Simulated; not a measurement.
Base system: a 16-atom supercell of PbTe in the rock salt structure (space group Fm-3m, No. 225; a = 6.569 Å) at its relaxed geometry.

Calculations: PBE, PAW, 420 eV (no spin-orbit coupling), earlier PAW set.

For the base:

| Property | Value |
|---|---|
| Pressure | 0.0 GPa |

Perturbation: a neutral Li interstitial (started 2.32 Å from the nearest host atom), atoms relaxed at fixed cell, starting from a slightly rattled geometry.

**Question.** Estimate the effect on the final site of the added atom and the pressure.

**Answer.** The final site of the added atom is 4 Te at 2.78 Å and 4 Pb at 3.08 Å (cubic); the pressure goes from zero to 0.9 GPa.

In so small a cell the defect repeats every few ångströms: this is an ordered compound, not a dilute defect. The mesh was chosen for an insulator and is coarse for the gapless case. Seeded moments were not kept for Li interstitial (started 2.32 Å from the nearest host atom). The defect cell is spin-polarised and ends with 0.0 μB.
